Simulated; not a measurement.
Consider TlBiS2 (space group R-3m, No. 166; a = 4.085 Å, c = 21.696 Å (hexagonal axes)). Axes: x lies along a and z along c of the hexagonal cell.

Computed with Kohn–Sham DFT with the PBEsol functional, run with PAW and 420 eV plane waves, without spin-orbit coupling.

The change: uniaxial strain ε_zz = +3.00 %, all other strain components held at zero; the atoms relax in the strained cell.

Question: Predict the stress tensor and what it implies for the stiffness.

Answer: Stress of the strained cell less that of the base (GPa, compression positive):
```
  -0.92    0.00    0.00
   0.00   -0.92    0.00
   0.00    0.00   -1.80
```

Then −Δσ_ii/ε with ε = 0.0300 gives secant stiffness values (nonlinear terms included at this strain): C33 ≈ 60 GPa, C13 ≈ 31 GPa and C23 ≈ 31 GPa.

As a check, the harmonic strain energy −½ V₀ Δσ:ε is 4.4 meV/atom; the computed energy rise is 4.4 meV/atom.

Stability against distortions was not tested.
